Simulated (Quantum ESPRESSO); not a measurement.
Quantum ESPRESSO run on CuRhO₂ (R-3m, 4 atoms in the cell): self-consistent single point.

Level of theory: LDA (PW92), PseudoDojo standard norm-conserving (LDA) pseudopotentials (plane waves; Quantum ESPRESSO).

```xyz
4
Lattice="1.5613 -0.9014 5.7561 0.0000 1.8029 5.7561 -1.5613 -0.9014 5.7561" Properties=species:S:1:pos:R:3 pbc="T T T"
Cu     0.0000     0.0000     0.0000
Rh     0.0000     0.0000     8.6342
O      0.0000     0.0000    15.4179
O      0.0000     0.0000     1.8505
```

Reference input (self-consistent single point, DFT, LDA (PW92), plane waves, PseudoDojo standard norm-conserving (LDA) pseudopotentials): ecutwfc = 95 Ry; occupations = smearing; smearing = fd; degauss = 0.0036749 Ry; potentials = {Cu: Cu.upf, Rh: Rh.upf, O: O.upf}; K_POINTS = automatic 6 6 6 0 0 0; conv_thr = 1e-10 Ry; mixing_beta = 0.3. This run's input differs from it in these lines:

```diff
@@ -33,3 +33,3 @@
 K_POINTS automatic
-6 6 6  0 0 0
+7 7 7  0 0 0
```

Output (repeated stretches shortened):

```
     Self-consistent Calculation

     iteration #  1     ecut=    95.00 Ry     beta= 0.30

     total energy              =    -679.06981945 Ry
     estimated scf accuracy    <       1.49559998 Ry

     iteration #  2     ecut=    95.00 Ry     beta= 0.30

     total energy              =    -679.42862586 Ry
     estimated scf accuracy    <       0.28808832 Ry

     iteration #  3     ecut=    95.00 Ry     beta= 0.30

     total energy              =    -679.45702613 Ry
     estimated scf accuracy    <       0.02671255 Ry

   [... 10 blocks of this kind left out ...]

     iteration # 14     ecut=    95.00 Ry     beta= 0.30

     total energy              =    -679.45630493 Ry
     estimated scf accuracy    <          5.2E-10 Ry

     iteration # 15     ecut=    95.00 Ry     beta= 0.30
     End of self-consistent calculation

     the Fermi energy is    11.9642 ev

!    total energy              =    -679.45630493 Ry
     estimated scf accuracy    <          5.0E-11 Ry
     smearing contrib. (-TS)   =      -0.00000548 Ry
     internal energy E=F+TS    =    -679.45629945 Ry

     convergence has been achieved in  15 iterations

     Forces acting on atoms (cartesian axes, Ry/au):

     atom    1 type  1   force =    -0.00000000    0.00000000    0.00000000
     atom    2 type  2   force =     0.00000000   -0.00000000   -0.00000000
     atom    3 type  3   force =     0.00000000    0.00000000   -0.01247062
     atom    4 type  3   force =     0.00000000    0.00000000    0.01247062

     Total force =     0.017636     Total SCF correction =     0.000002

          total   stress  (Ry/bohr**3)                   (kbar)     P=     -155.83
  -0.00093595   0.00000000   0.00000000         -137.68        0.00        0.00
   0.00000000  -0.00093595  -0.00000000            0.00     -137.68       -0.00
   0.00000000  -0.00000000  -0.00130595            0.00       -0.00     -192.11

   JOB DONE.
```

The run converged in 15 iterations. Against the reference run the free energy stays essentially unchanged (within 1 meV/atom), the pressure moves little (-15.59 to -15.58 GPa), the largest force moves little (0.319 to 0.321 eV/Å) and the gap on the mesh goes from 0.641 to 0.676 eV.

The starting cell comes from a database of computed structures (which also holds hypothetical and non-ambient phases and stackings), without a prior relaxation at this level. Its lattice was rescaled by a random factor within 2.5 % of one. With a pressure of about -16 GPa the cell is away from its equilibrium volume at this level.

Cost on one core of a shared machine: roughly 5 min.
